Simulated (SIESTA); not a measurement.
A user runs SIESTA on I (Cmce, 4 atoms in the cell) and asks whether the run is sound. The aim is a self-consistent single point with DFT, GGA revPBE, numerical atomic orbitals DZP, PseudoDojo PBE standard norm-conserving potentials (rewritten from UPF to PSML).

Cell that was meant: a = 4.3531 Å, b = 4.3531 Å, c = 9.7900 Å, α = 90.00°, β = 90.00°, γ = 113.24°.

Part of the input:

```
# files in the folder: I.psml (PseudoDojo PBE standard)
SystemName  i
SystemLabel i

NumberOfAtoms                4
[...]
%block ChemicalSpeciesLabel
  1 53 I
%endblock ChemicalSpeciesLabel
LatticeConstant              1.0 Ang
%block LatticeVectors
     4.525894068   -6.869154463   -0.000000000
     4.525894068    6.869154463    0.000000000
```

Log, with long lists cut:

```
reinit: Reading from file input.fdf

reinit: System Name: i
reinit: System Label: i

   [... lines left out ...]

outcell: Cell vector modules (Ang)   :    8.226117    8.226117   18.500419
outcell: Cell angles (23,13,12) (deg):     90.0000     90.0000    113.2405
outcell: Cell volume (Ang**3)        :   1150.3215
new_DM -- step:     1
Initializing Density Matrix...

Attempting to read DM from file... Failed...
DM filled with atomic data:

InitMesh: MESH = 90 x 90 x 216 = 1749600
InitMesh: Mesh cutoff (required, used) =   350.000   376.744 Ry

stepf: Methfessel-Paxton step function
       Using Hermite-Gauss polynomials of order  0
        iscf     Eharris(eV)        E_KS(eV)     FreeEng(eV)     dDmax    Ef(eV) dHmax(eV)
   scf:    1    -1391.136485    -1400.998687    -1400.998687  0.872095 -5.253837  7.268365
   scf:    2    -1406.104198    -1403.933859    -1403.933859  0.155909 -5.387535  4.082947
   scf:    3    -1405.096461    -1405.023603    -1405.023659  0.191136 -5.422337  0.514669
   scf:    4    -1405.144990    -1405.102224    -1405.105936  0.113681 -5.590137  0.388125
   scf:    5    -1404.882569    -1405.036135    -1405.073151  0.162425 -5.626175  0.554709
   [... 13 lines left out ...]
   scf:   19    -1405.109431    -1405.109452    -1405.128605  0.000122 -5.661594  0.000056
   scf:   20    -1405.109448    -1405.109450    -1405.128605  0.000014 -5.661592  0.000072
   scf:   21    -1405.109455    -1405.109453    -1405.128605  0.000016 -5.661592  0.000013
   scf:   22    -1405.109452    -1405.109452    -1405.128605  0.000004 -5.661594  0.000013
SCF Convergence by DM+H criterion
max |DM_out - DM_in|         :     0.0000035906
max |H_out - H_in|      (eV) :     0.0000131720
SCF cycle converged after 22 iterations

Using DM_out to compute the final energy and forces

siesta: E_KS(eV) =            -1405.1095

siesta: E_KS - E_eggbox =     -1405.1095

siesta: Atomic forces (eV/Ang):
     1   -0.495533   -0.000000   -0.317143
     2   -0.704182   -0.000000   -0.759920
     3    0.704018   -0.000000    0.759756
     4    0.495587    0.000000    0.317086
   Tot   -0.000110   -0.000000   -0.000221
   Max    0.759920
   Res    0.486356    sqrt( Sum f_i^2 / 3N )
   Max    0.759920    constrained

Stress tensor Voigt[x,y,z,yz,xz,xy] (kbar):        3.77        0.00        0.88       -0.00        2.93        0.00
   [... lines left out ...]
siesta: FreeEng =     -1405.128605
siesta: Cell volume =       1150.321459 Ang**3
   [... lines left out ...]

siesta: Pressure (static):
siesta:                Solid            Molecule  Units
siesta:          -0.00001055         -0.00000007  Ry/Bohr**3
siesta:          -0.00096847         -0.00000677  eV/Ang**3
siesta:          -1.55166790         -0.01085122  kBar

siesta: Electric dipole (a.u.)  =    0.002390   -0.000000   -0.000008
siesta: Electric dipole (Debye) =    0.006074   -0.000000   -0.000020
```

Task: Is this run sound? If not, what is wrong?

Result: The run is not sound. The fault is cell lengths in the wrong unit (bohr against Å). Bohr and ångström differ by a factor of 1.89; the cell that the program reads is then far too large or far too small. To fix it, give the lengths in the unit that the key or card expects. The run converged in 22 iterations without an error; against the sound input the free energy rises by 629 meV/atom, the pressure goes from 1.91 to -0.16 GPa, the largest force goes from 0.938 to 1.036 eV/Å and the gap on the mesh goes from 1.100 to 0.112 eV.

An input that runs soundly differs in these lines (not the only fix; some lines may just follow from the change or write a value another way):
```diff
-SystemName  i
+SystemName  I
-LatticeConstant              1.0 Ang
+LatticeConstant              1.0 Bohr
```

With that input, the run converged in 10 iterations: free energy E − TS -1407.6436 eV; top of the valence band (on the code's own zero) -5.07 eV; gap on the k-point mesh 1.10 eV; pressure 1.91 GPa; largest force (vector length) 0.938 eV/Å (DFT, GGA revPBE, numerical atomic orbitals DZP, PseudoDojo PBE standard norm-conserving potentials (rewritten from UPF to PSML)).

On the sound input: the starting cell has typed, rounded lattice constants, without a prior relaxation at this level. Spin-orbit coupling is off. Values carry the incompleteness of an atom-centred basis.
